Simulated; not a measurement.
The reference is BaF2 in the fluorite structure (space group Fm-3m, No. 225; a = 6.2464 Å). Axes: x, y, z lie along the cube axes.

(Cell as relaxed with PBE.)

Levels (PAW): PBE (420 eV, spin-orbit coupling left out); PBEsol (420 eV, spin-orbit coupling left out).

Each level relaxes its own structure.

```json
[
 {"base": "volume per atom", "PBE": "20.31 Å³", "PBEsol": "19.27 Å³"},
 {"base": "lattice parameter a", "PBE": "6.246 Å", "PBEsol": "6.137 Å"},
 {"base": "band gap", "PBE": "6.73 eV", "PBEsol": "6.83 eV"}
]
```

Perturbation: uniaxial stress, 3 GPa compression along x, with the cell and atoms free to relax against it.

```json
[
 {"quantity": "electron mass", "PBE": "0.47 mₑ along x, 0.50 mₑ across (at Γ)", "PBEsol": "0.46 mₑ along x, 0.49 mₑ across (at Γ)"},
 {"quantity": "energy relative to the base (free energy F)", "PBE": "+8.9 meV/atom", "PBEsol": "+8.2 meV/atom"},
 {"quantity": "band gap", "PBE": "6.68 eV", "PBEsol": "6.78 eV"},
 {"quantity": "smallest direct gap", "PBE": "6.72 eV", "PBEsol": "6.84 eV"},
 {"quantity": "mean lateral Poisson ratio", "PBE": "0.31", "PBEsol": "0.32"}
]
```

PBE's energy relative to the base lies 0.7 meV/atom above PBEsol's; PBE's band gap lies 0.10 eV below PBEsol's; PBE's smallest direct gap lies 0.12 eV below PBEsol's. Neither level is exact; PBEsol is the comparison here, not a measurement.

Load acts through the strain it causes; cell and atoms are relaxed under it. Masses are band curvatures over ±0.01 Å⁻¹ around the edge. Stability under load was not tested beyond the relaxation.
